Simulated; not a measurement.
GaN: response to strain

The parent structure is GaN in the wurtzite structure (space group P6_3mc, No. 186; a = 3.1826 Å, c = 5.1854 Å). Axes: x lies along a and z along c of the hexagonal cell.

Strains are applied to the cell and any free atomic positions relax.

Calculations: PBEsol, no spin-orbit coupling.

Candidates:
(a) uniaxial strain ε_xx = −2.40 %
(b) uniaxial strain ε_xx = −3.00 %
(c) uniaxial strain ε_xx = −1.20 %
(d) uniaxial strain ε_xx = −1.80 %

Notes on the quantities. energy relative to the base: free energy F.

Task: Order them by energy relative to the base, highest first.

Result: (b) uniaxial strain ε_xx = −3.00 % (+11 meV/atom), (a) uniaxial strain ε_xx = −2.40 % (+7.3 meV/atom), (d) uniaxial strain ε_xx = −1.80 % (+4.1 meV/atom), (c) uniaxial strain ε_xx = −1.20 % (+1.8 meV/atom)

Whether these cells are dynamically stable was not tested.
